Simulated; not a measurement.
**fcc Pb (0 0 1) on cubic HfO2 (0 0 1) (film strained to the substrate, started from cuts of the bulks and a machine-learned relaxation; slabs Hf6O10 and Pb4, which can lie off the formulas)**

A periodic stack without vacuum, fcc Pb (0 0 1) on cubic HfO2 (0 0 1) (film strained to the substrate, started from cuts of the bulks and a machine-learned relaxation; slabs Hf6O10 and Pb4, which can lie off the formulas): substrate slab Hf6O10, film Pb4, surface cells [[1, 0], [1, 1]] and [[1, 0], [1, 1]], film strained by +1.2 and +1.2 %, outermost planes Hf/Hf and Pb/Pb as cut, which need not be the usual terminations and can put a slab off its formula.

The start was prepared with a machine-learned potential, and the result is one local minimum, with the in-plane cell held and forces under 0.04 eV/Å; the Pb film has left the fcc stacking: atoms of each outer Pb plane sit over bridge sites of the next Pb plane, not over its hollows. The oxide has left the cubic structure too: neighbouring columns of O atoms have shifted in opposite directions along the stacking axis, as in tetragonal HfO2.

Level of theory: PBE (plane waves to 420 eV, PAW). Spin–orbit coupling is left out; the runs are not spin-polarised. Its k-point mesh 9×9×1, Fermi–Dirac width 0.05 eV.

```
Property                                                                                   Result
--------------------------------------------------------------------------------  ---------------
interface area                                                                            13.0 Å²
period                                                                                    25.33 Å
heights between the nearest atoms of the two slabs at the two interfaces          2.15 and 2.16 Å
Hf–Pb contacts across the interfaces within 1.22 times the sum of covalent radii   8, mean 3.34 Å
```

```yaml
crystal:
  lattice:
    - [3.60442, -0.00009, -0.02780]
    - [-0.00004, 3.60448, -0.01987]
    - [0.40673, 0.16088, 25.32934]
  atoms:
    - { symbol: Hf, position: [0.96025, 0.03427, 0.14688] }
    - { symbol: Hf, position: [0.46518, 0.53401, 0.04814] }
    - { symbol: Hf, position: [0.95022, 0.03125, 0.35257] }
    - { symbol: Hf, position: [0.45517, 0.53169, 0.24958] }
    - { symbol: Hf, position: [0.93735, 0.03197, 0.55412] }
    - { symbol: Hf, position: [0.44370, 0.53317, 0.45531] }
    - { symbol: O, position: [0.46223, 0.03425, 0.08893] }
    - { symbol: O, position: [0.96152, 0.53454, 0.10374] }
    - { symbol: O, position: [0.44395, 0.03171, 0.29127] }
    - { symbol: O, position: [0.94293, 0.53161, 0.31089] }
    - { symbol: O, position: [0.95653, 0.53323, 0.20760] }
    - { symbol: O, position: [0.45762, 0.03365, 0.18913] }
    - { symbol: O, position: [0.44031, 0.03285, 0.49846] }
    - { symbol: O, position: [0.93923, 0.53254, 0.51338] }
    - { symbol: O, position: [0.94590, 0.53195, 0.41308] }
    - { symbol: O, position: [0.44657, 0.03176, 0.39457] }
    - { symbol: Pb, position: [0.44310, 0.03576, 0.75476] }
    - { symbol: Pb, position: [0.43051, 0.53435, 0.63913] }
    - { symbol: Pb, position: [0.97219, 0.03667, 0.96302] }
    - { symbol: Pb, position: [0.94190, 0.53363, 0.84720] }
```
